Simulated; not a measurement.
Structure of amorphous Ti20O45Nb2 (periodic cell):

```
CELL_PARAMETERS angstrom
      9.40068     0.00000     0.00000
      0.00000     9.40068     0.00000
      0.00000     0.00000     9.40068
ATOMIC_POSITIONS crystal
  Ti 0.86721 0.55592 0.02954
  Ti 0.60227 0.59702 0.81810
  Ti 0.97015 0.29279 0.88694
  Ti 0.07285 0.85507 0.93986
  Ti 0.77725 0.86610 0.00021
  Ti 0.43248 0.00711 0.97102
  Ti 0.96805 0.00181 0.25546
  Ti 0.34398 0.91096 0.26151
  Ti 0.29049 0.70266 0.74441
  Ti 0.03301 0.50496 0.64696
  Ti 0.07718 0.40220 0.24969
  Ti 0.09622 0.86479 0.52571
  Ti 0.92401 0.24333 0.48762
  Ti 0.61163 0.05433 0.49831
  Ti 0.45601 0.32843 0.55719
  Ti 0.31292 0.63407 0.07767
  Ti 0.20419 0.10944 0.71383
  Ti 0.45255 0.69593 0.46115
  Ti 0.79063 0.76100 0.54829
  Ti 0.69909 0.48911 0.34533
  O  0.98870 0.69243 0.59778
  O  0.39611 0.45966 0.08344
  O  0.47287 0.49268 0.43896
  O  0.94887 0.73221 0.04979
  O  0.06591 0.98512 0.08858
  O  0.41468 0.07787 0.17234
  O  0.60488 0.94420 0.93805
  O  0.28985 0.25683 0.61730
  O  0.99528 0.19409 0.30304
  O  0.31719 0.86577 0.05722
  O  0.96768 0.30517 0.67444
  O  0.21610 0.52856 0.68740
  O  0.53128 0.42224 0.73052
  O  0.15329 0.56169 0.17749
  O  0.97029 0.49771 0.84906
  O  0.03896 0.42255 0.44816
  O  0.85173 0.52968 0.23007
  O  0.42962 0.66745 0.89702
  O  0.49125 0.20703 0.40516
  O  0.79674 0.96033 0.16913
  O  0.62111 0.36165 0.21816
  O  0.77010 0.38379 0.48298
  O  0.38820 0.71099 0.25611
  O  0.48105 0.69294 0.65563
  O  0.25286 0.31305 0.26413
  O  0.70416 0.43695 0.92394
  O  0.48327 0.91234 0.40984
  O  0.80311 0.18282 0.87830
  O  0.92801 0.86276 0.41415
  O  0.17892 0.68202 0.91942
  O  0.97200 0.35833 0.07147
  O  0.06762 0.06283 0.57019
  O  0.36843 0.03062 0.79150
  O  0.12907 0.18104 0.87560
  O  0.16280 0.87763 0.73946
  O  0.74649 0.64209 0.70115
  O  0.26528 0.74907 0.52299
  O  0.58378 0.17996 0.65508
  O  0.69332 0.91098 0.60703
  O  0.78161 0.11098 0.43701
  O  0.70122 0.67745 0.99261
  O  0.48979 0.21880 0.97893
  O  0.66732 0.68265 0.41472
  O  0.90323 0.90776 0.85761
  O  0.17080 0.93625 0.34135
  Nb 0.43808 0.28871 0.19157
  Nb 0.62740 0.26794 0.84296
```

Methods: PBE, scalar-relativistic without spin-orbit coupling; r2SCAN, scalar-relativistic without spin-orbit coupling; HSE06, scalar-relativistic without spin-orbit coupling. Neutral PBE cell, which sets geometry, pressure and energy: sampling: a 2×2×2 Γ-centred mesh; Fermi-Dirac width 0.02 eV; no spin polarisation. Exact exchange is cut at the faces of this 9 Å cell, which leaves hybrid gaps a finite-size error.

Preparation: random packing, a CHGNet melt and quench, and a DFT relaxation. O atoms were pushed apart under 1.9 Å during the dynamics, to hinder bonds among them. The hot cell started wider than the set density and was brought back towards it in steps. It is the lowest in DFT energy of 2 quenches. It is a model cell: composition and starting density were chosen by hand, and all elements were melted together. No dispersion term was used. Its density started from a set value of 3.72 and ended at 3.72 g/cm³. The quench (nominally 360 K/ps over its main leg) was far faster than any real one, so the model tends to hold more defects than a real film. A cell of this size samples the disorder only roughly. The volume was held where the preparation left it. Cycles of charging lowered its energy after that relaxation.

Give the pressure, the energy against reference phases and the spacing of the highest filled and lowest empty levels.


The pressure on a 2×2×2 Γ-centred mesh is 2.49 GPa, the largest force and stress component on that mesh (the relaxation ran on the zone centre alone) is 0.09 eV/Å and 3.9 GPa and the energy relative to anatase TiO2 + Nb2O5 (C2/m) (lowest mix at this level among the phases computed, not always the ambient ones) comes out as 0.138 eV/atom. The level gap on a 2×2×2 Γ-centred mesh (PBE) is 2.50 eV, the level gap at the zone centre (PBE) is 2.58 eV and the level gap at the zone centre (r2SCAN) is 2.93 eV. The level gap at the zone centre (HSE06) is 4.10 eV and the distance between the nearest levels spread over more than a fifth of the atoms or a third of the atoms of their main element (six at least) (PBE, zone centre) comes out as 2.69 eV.

At PBE and the zone centre, how localised are the states just below and above the Fermi level (participation number: the atoms over which a state spreads)?

The highest filled state is spread over 8.2 atoms' worth, largest on O25, with weights by element (charge in smoothed Voronoi cells) O 0.94, Ti 0.06, Nb 0.00. The lowest empty state is spread over 9.8 atoms' worth, largest on Ti18, with weights by element (charge in smoothed Voronoi cells) Ti 0.78, O 0.20, Nb 0.02.

At PBE the levels at the filled edge of the gap are localised (band-tail or defect states).

Bonds are counted up to Ti-Ti 3.12 Å, Ti-O 2.52 Å, Ti-Nb 3.12 Å, O-O 1.58 Å, O-Nb 2.53 Å, Nb-Nb 3.12 Å. Two cations that share two anions don't count as bonded, nor two that share one unless they lie closer than Ti-Ti 3.04 Å, Ti-Nb 3.04 Å, Nb-Nb 3.04 Å.

Added carriers, by PBE, scalar-relativistic without spin-orbit coupling on the zone centre alone. Charged cells keep the cell fixed and stand in a uniform background, with no image correction, at a width of 0.01 eV; where the count is odd the moment is locked at 1 μB, unless the neutral cell bore moments. Each starts from the undistorted neutral geometry alone. PBE's self-interaction favours spread-out carriers, so it can miss traps that a hybrid finds.

What happens at PBE when the cell takes an extra electron and the atoms relax?

Relaxation lowers the charged cell by 0.10 eV. The largest moves are Ti18 0.06 Å, O43 0.05 Å, O54 0.05 Å, O57 0.04 Å. The level that holds the added charge spreads over 9.1 atoms' worth, most on Ti18 (weight 0.25): a partly localised carrier. No bond crosses its cut-off with a change of over 0.15 Å (metal-metal contacts aside). Made neutral again at that geometry, the cell lies +0.16 eV from the neutral start.

What happens at PBE when the cell takes a hole and the atoms relax?

Relaxation lowers the charged cell by 0.39 eV. The largest moves are O30 0.37 Å, Ti7 0.28 Å, O25 0.23 Å, Ti13 0.18 Å. The level that was emptied spreads over 3.0 atoms' worth, most on O25 (weight 0.53): a localised (trapped) carrier, which neighbours of that atom can share. Bonds broken: Ti13-O52. Bonds formed: Ti4-O30, Ti7-O60. Made neutral again at that geometry, the cell lies +0.93 eV from the neutral start.
